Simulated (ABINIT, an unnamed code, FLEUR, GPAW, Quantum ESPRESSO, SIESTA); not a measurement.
One structure in several programs: Cl₂ (Cmce, 4 atoms in the cell)

Self-consistent single point.

```
CELL_PARAMETERS angstrom
      3.26421    -2.05747     0.00000
      3.26421     2.05747     0.00000
      0.00000     0.00000     8.40240
ATOMIC_POSITIONS crystal
  Cl 0.88548 0.11452 0.60475
  Cl 0.11452 0.88548 0.39525
  Cl 0.61452 0.38548 0.10475
  Cl 0.38548 0.61452 0.89525
```

Shared settings, as the unnamed code writes them: kpoints.mp_grid.grid = 3 3 1; scf.occupations.method = fermi_dirac; scf.occupations.width = 0.02 eV. Potentials and cutoffs stand in the table.

```
code                                                                                                                                model  pressure (GPa)  largest force (eV/Å)  gap on the mesh (eV)           cutoff
----------------  -----------------------------------------------------------------------------------------------------------------------  --------------  --------------------  --------------------  ---------------
FLEUR                                                                        PBE, all-electron FLAPW (FLEUR), scalar-relativistic valence               –                 0.607                 2.269  Kmax 4.6 1/bohr
SIESTA            GGA PBE, numerical atomic orbitals TZP, PseudoDojo PBE standard norm-conserving potentials (rewritten from UPF to PSML)           -1.48                 1.396                 2.289      grid 400 Ry
GPAW                                                                                         PBE, GPAW PAW datasets PBE (gpaw-data 1.0.1)            1.40                 0.660                 2.266           600 eV
unnamed                                                                                                            PBE, default PAW files            1.39                 0.588                 2.268           420 eV
ABINIT                                                                                                        PBE, PAW (JTH v2.0 PBE PAW)            1.48                 0.601                 2.261           707 eV
Quantum ESPRESSO                                                                        PBE, SSSP 1.1.2 efficiency (PBE) pseudopotentials            1.39                 0.587                 2.286            40 Ry
```

A dash marks a value that a program does not give, or that is left out as unsure.

Gaps are read on the mesh.

The spread over the programs that give each value: pressure within 2.96 GPa; largest force within 0.809 eV/Å; gap on the mesh within 0.028 eV.

SIESTA uses small atom-centred bases, whose incompleteness enters pressures, forces and empty levels differently from a plane-wave cutoff. FLEUR treats all electrons, but the usual bases taken here (sphere radii, linearisation, local orbitals, empty states) were not tested for convergence, so the values are no reference for the others. The unnamed code's pressure is given at a fixed set of plane waves, as the other plane-wave codes print theirs. In the pressure, SIESTA (by 2.88) lies more than 1 GPa from the median of the plane-wave programs. In the largest force, SIESTA (1.396 eV/Å) lies far above the plane-wave programs (0.587 to 0.660 eV/Å).

On the base mesh (9 9 4) the same programs gave: the unnamed code pressure 1.68 GPa, gap on the mesh 2.265 eV; Quantum ESPRESSO pressure 1.67 GPa, gap on the mesh 2.283 eV; ABINIT pressure 1.77 GPa, gap on the mesh 2.257 eV; GPAW pressure 1.69 GPa, gap on the mesh 2.263 eV; FLEUR gap on the mesh 2.266 eV; SIESTA pressure -1.24 GPa, gap on the mesh 2.285 eV.

The starting cell comes from a database of computed structures (which also holds hypothetical and non-ambient phases and stackings), without a prior relaxation at this level.

Left out of this page: CP2K (on another mesh).

Keys are those of the unnamed code.
